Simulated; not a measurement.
Band offset of NaI/KBr (001) on NaI by the potential line-up, from a (001) superlattice of 6 layers of NaI and 6 of KBr (both in the rock salt type), in-plane lattice that of NaI; the cell holds Na6I6K6Br6. Offsets are the edge of KBr less that of NaI.

Values marked by level come from PBE (plane waves to 420 eV, PAW); HSE06 (plane waves to 420 eV, PAW). Geometries and values that name no level are of the first. No spin–orbit coupling; PBE gaps are too small against experiment; with elements this heavy it can move edges by tenths of an eV. Its k-point mesh 5×5×1, Fermi–Dirac width 0.01 eV. HSE06 ran on meshes of its own (4×4×3); its edges and gaps are taken over the mesh and over extra points off it, mostly where PBE has its edges.

```
quantity (eV)                                           NaI     KBr
---------------------------------------------------  ------  ------
valence edge over the bulk's mean potential (HSE06)  -2.042  -1.669
conduction edge over the same (HSE06)                 2.557   3.918
```

In the superlattice the mean electrostatic potential energy in KBr lies -1.563 eV against that in NaI (PBE).

Problem. Work out the offsets and the type of alignment.

Solution. Valence: -1.669 − (-2.042) + (-1.563) = -1.19 eV. Conduction: 3.918 − (2.557) + (-1.563) = -0.20 eV. The junction is type II (staggered).
